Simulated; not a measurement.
# KI, response to strain

Consider KI in the rock salt structure (space group Fm-3m, No. 225; a = 7.182 Å). Axes: x, y, z lie along the cube axes.

Strains are applied to the cell and any free atomic positions relax; under biaxial strain the out-of-plane vector relaxes too.

Level of theory: Kohn–Sham DFT with the PBE functional, run with PAW and 420 eV plane waves, without spin-orbit coupling.

Candidates:
(a) biaxial strain +2.08 %, plane normal [111], relaxed out of plane
(b) biaxial strain +1.67 %, plane normal [111], relaxed out of plane
(c) biaxial strain +1.25 %, plane normal [111], relaxed out of plane

Before the change:

| Item | Result |
|---|---|
| Band gap | 3.86 eV |

**Question.** Order them by band gap, highest first.

**Answer.** (c) biaxial strain +1.25 %, plane normal [111], relaxed out of plane (3.79 eV), (b) biaxial strain +1.67 %, plane normal [111], relaxed out of plane (3.76 eV), (a) biaxial strain +2.08 %, plane normal [111], relaxed out of plane (3.74 eV)

With I present, leaving out spin-orbit coupling can change the band edges. Stability against distortions was not tested.
